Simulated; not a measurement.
The reference is Be2C (space group Fm-3m, No. 225; a = 4.311 Å). Axes: x, y, z lie along the cube axes.

Level of theory: PBEsol, PAW, 420 eV (no spin-orbit coupling).

Modification: uniaxial strain ε_zz = −1.50 %, all other strain components held at zero, atoms relaxed at fixed cell.

Question: Predict the stress tensor and what it implies for the stiffness.

Answer: Stress of the strained cell less that of the base (GPa, compression positive):
```
   0.33    0.00    0.00
   0.00    0.33    0.00
   0.00    0.00    8.97
```

Then −Δσ_ii/ε with ε = -0.0150 gives secant stiffness values (nonlinear terms included at this strain): C33 ≈ 598 GPa, C13 ≈ 22 GPa and C23 ≈ 22 GPa.

Whether these cells are dynamically stable was not tested.
